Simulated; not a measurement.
A computed series for TaC: response to strain

Consider TaC in the rock salt structure (space group Fm-3m, No. 225; a = 4.476 Å; relaxed with 0.1 eV smearing). Axes: x, y, z lie along the cube axes.

Strains are applied to the cell and any free atomic positions relax; under biaxial strain the out-of-plane vector relaxes too; under stress the whole cell relaxes.

Level of theory: PBE (PAW, without spin-orbit coupling).

Candidates:
(a) biaxial strain −4.86 %, plane normal [111], relaxed out of plane
(b) biaxial strain +3.53 %, plane normal [001], relaxed out of plane
(c) uniaxial stress, 2 GPa tension along z
(d) strain tensor (xx, yy, zz, yz, xz, xy) = (+0.62, −2.14, −0.02, −0.92, +1.01, −1.50) %

Notes on the quantities. energy relative to the base: free energy F.

Q: Order them by energy relative to the base, lowest first.

A: (c) uniaxial stress, 2 GPa tension along z (+0.2 meV/atom), (d) strain tensor (xx, yy, zz, yz, xz, xy) = (+0.62, −2.14, −0.02, −0.92, +1.01, −1.50) % (+23 meV/atom), (b) biaxial strain +3.53 %, plane normal [001], relaxed out of plane (+61 meV/atom), (a) biaxial strain −4.86 %, plane normal [111], relaxed out of plane (+113 meV/atom)

Stability under load was not tested beyond the relaxation. The final runs are not spin-polarised. An odd electron count without spin: TaC.
